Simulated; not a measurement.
Response to strain in NbN

The parent structure is NbN in the rock salt structure (space group Fm-3m, No. 225; a = 4.4221 Å; relaxed with 0.1 eV smearing). Axes: x, y, z lie along the cube axes.

Strains are applied to the cell and any free atomic positions relax; under biaxial strain the out-of-plane vector relaxes too.

Level of theory: PBE, PAW, cutoff 420 eV, scalar-relativistic without spin-orbit coupling.

Candidates:
(a) isotropic strain −0.67 %
(b) biaxial strain +0.55 %, plane normal [001], relaxed out of plane
(c) isotropic strain +1.58 %

Notes on the quantities. energy relative to the base: free energy F.

Q: Order them by energy relative to the base, lowest first.

A: (b) biaxial strain +0.55 %, plane normal [001], relaxed out of plane (+1.4 meV/atom), (a) isotropic strain −0.67 % (+4.3 meV/atom), (c) isotropic strain +1.58 % (+22 meV/atom)

Stability against distortions was not tested. All final runs are without spin polarisation.
